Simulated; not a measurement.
Cost and result by functional for the adsorption energy of F on the 1x1 (0001) surface of TiB2 (cut with top plane 2 B), one in a 2x2 cell, started at the site 'hollow B', in the program (plane waves, PAW). Single points on the PBE structure, on one kind of machine; costs are rough ratios of the slab run's core time (references not counted) to the cheapest single point. r2SCAN's cost holds its higher cutoff (500 against 420 eV). The yardstick is r2SCAN, the highest level run here, not a measurement.

Model: 45-atom slab, 9.5 Å thick at the start under the adsorbate (thin: gaps and levels are the slab's own), 5x5x1 mesh, Fermi-Dirac 0.1 eV, dipole correction, 20 atoms held, the rest relaxed; start symmetry kept, larger cells not searched; no spin, no spin-orbit, no U, no dispersion correction. F left its starting site and ended on top of a single B atom (B–F 1.40 Å), so the energies are for that site, not for a hollow. In PBE it is, or lies within 0.03 eV of, the lowest of the starts that converged. These notes are the PBE run's. Adsorption energies are against ½ F2(g). A negative adsorption energy means that the adsorbate is more stable on the surface than in its reference.

| functional | relative cost | adsorption energy (eV) | less r2SCAN (eV) |
|---|---|---|---|
| RPBE | 1 | -3.06 | 0.37 |
| r2SCAN | 2 | -3.43 | 0.00 |
| PBE (the relaxed run's value) | – | -3.25 | 0.18 |

Of the other levels, PBE lies closest to r2SCAN (0.18 eV) and RPBE furthest (0.37 eV). Differences are of unrounded values. Closeness to the yardstick is no proof of accuracy.

The program is a code for electronic structure.
